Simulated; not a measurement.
**ZrB2 under a change: uniaxial strain ε_xx = −2.50 %**

Base system: ZrB₂ (space group P6/mmm, No. 191; a = 3.1714 Å, c = 3.5418 Å; relaxed with 0.1 eV smearing). Axes: x lies along a and z along c of the hexagonal cell.

Modification: the cell is compressed by 2.50 % along x with no lateral relaxation; the atoms relax in the strained cell.

All numbers come from PBE, spin-orbit coupling left out. Γ-centred 21×21×16 mesh, Fermi–Dirac width 0.1 eV.

```tsv
quantity	base	changed	shift
volume per atom	10.28 Å³	10.03 Å³	-0.257 Å³
space group	P6/mmm (No. 191)	Cmmm (No. 65)	–
shortest interatomic distance	1.831 Å	1.795 Å	-0.036 Å
energy relative to the base (free energy F)	0 meV/atom	+12 meV/atom	+12 meV/atom
band gap	zero	zero	–
stress (xx, yy, zz, yz, xz, xy; compression positive)	–	(15.2, 1.5, 3.3, 0.0, 0.0, 0.0) GPa	–
```

No phonon test of stability was made. The final runs are not spin-polarised.
